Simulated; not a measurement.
Take Ag in the fcc (Cu type) structure (space group Fm-3m, No. 225; a = 4.149 Å; relaxed with 0.1 eV smearing) as the base. Axes: x, y, z lie along the cube axes.

Calculations: PBE (PAW, without spin-orbit coupling), earlier PAW set.

For the base:

```
Property                        Result
-----------------------------  -------
Shortest interatomic distance  2.934 Å
Pressure                       0.0 GPa
```

The change: uniaxial strain ε_xx = +4.92 %, all other strain components held at zero, atoms relaxed at fixed cell.

Task: How does this affect the energy relative to the base?

Result: The energy increases by 13 meV/atom.

Task: Estimate the effect on the shortest interatomic distance.

Result: The shortest interatomic distance remains 2.934 Å.

Task: What does the calculation give for the pressure after the change?

Result: The pressure (mean of the normal stresses, compression positive) goes from zero to -3.7 GPa.

Whether these cells are dynamically stable was not tested.
